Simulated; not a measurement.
Start from CuI in the zinc blende structure (space group F-43m, No. 216; a = 6.079 Å). Axes: x, y, z lie along the cube axes.

(Cell as relaxed with PBE.)

Levels (PAW): PBE (420 eV, no SOC); r2SCAN (500 eV, no spin-orbit coupling).

Each level relaxes its own structure.

| base | PBE | r2SCAN |
|---|---|---|
| volume per atom | 28.09 Å³ | 27.31 Å³ |
| lattice parameter a | 11.488 bohr | 11.382 bohr |
| band gap | 1.10 eV | 1.67 eV |

The change: the symmetric strain tensor [0.0107 0.0123 -0.0068; 0.0123 -0.0140 -0.0017; -0.0068 -0.0017 -0.0092]; the atoms relax in the strained cell.

```csv
quantity,PBE,r2SCAN
gap character,direct at Γ,direct at Γ
"stress (xx, yy, zz, yz, xz, xy; compression positive)","(0.23, 0.67, 0.60, 0.08, 0.30, -0.54) GPa","(0.29, 0.75, 0.66, 0.08, 0.31, -0.57) GPa"
band gap,1.11 eV,1.68 eV
```

PBE's band gap lies 0.57 eV below r2SCAN's; the two agree on the gap character. Neither level is exact; r2SCAN is the comparison here, not a measurement.

Spin-orbit coupling, missing from the scalar runs, can matter with I. No phonon test of stability was made. The final runs are not spin-polarised. Labels are those of the standard path for the cell's own space group.
